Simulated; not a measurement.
Spinel HgCr2O4, treated with r²SCAN+rVV10 (PAW).

Run with plane-wave cutoff 560 eV, 8×8×8 k mesh, Fermi–Dirac smearing 0.01 eV, spin-polarised with parallel moments, scalar-relativistic PAW data made under PBE.

Pressure at four volumes; x = ln(V/11.602 Å³). One pressure is withheld.

```tsv
V (Å³/atom)	x	P (GPa)
11.138	-0.0408	?
11.370	-0.0202	3.93
11.602	0.0000	-0.01
12.066	0.0392	-6.71
```

Pass a parabola P(x) through the three rows shown, estimate the bulk modulus and its pressure derivative near zero pressure, and predict the withheld pressure.

Slopes between the rows: (-0.01 − (3.93))/(0.0000 − (-0.0202)) = -195.05 and (-6.71 − (-0.01))/(0.0392 − (0.0000)) = -170.92 GPa. Their difference over the span 0.0594 is c = 24.13/0.0594 = 406.2 GPa, so P(x) = 3.93 + (-195.05)(x − (-0.0202)) + 406.2 (x − (-0.0202))(x − (0.0000)). At the middle row B = −dP/dx = −[-195.05 + 406.2 × 0.0202] = 186.8 GPa, and B′ = dB/dP = 2c/B = 4.3. At x = -0.0408 the parabola gives 8.29 GPa; the run gives 8.35 GPa. The Birch–Murnaghan fit to the energies at all volumes has B0 = 187 GPa and B′ = 4.6.

Note: the magnetic order was assumed, not searched for or taken from measurement; without U or exact exchange, gaps and moments of open d shells tend to come out too small.

Spin–orbit coupling is not included; it can shift volumes and moduli of such heavy elements.

The program is a first-principles code.
